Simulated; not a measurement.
Base system: MgS in the rock salt structure (space group Fm-3m, No. 225; a = 5.182 Å).

It is then changed as follows: every Mg is replaced by Na, then cell and atoms are relaxed.

Levels (PAW, earlier PAW set): PBEsol (420 eV, without spin-orbit coupling); r2SCAN (500 eV, no spin-orbit coupling).

The geometry is relaxed with PBEsol.

| Item | Value |
|---|---|
| PBEsol magnetic state | ferromagnetic |
| PBEsol pressure | 0.0 GPa |
| PBEsol largest site moment | 0.79 μB |

Problem. What does r2SCAN give at this geometry for the magnetic state, pressure and largest site moment?

Solution. The magnetic state is still ferromagnetic; the pressure goes from zero to 0.5 GPa; the largest site moment is nearly the same (0.79 μB against 0.82 μB).

Other magnetic orders, which the real material may have, were not ruled out. Single points use the geometry relaxed with PBEsol. Their cutoffs differ, which shifts pressures a little. No phonon test of stability was made. As relaxed here, NaS is a hypothetical phase, not in the database extracts checked.
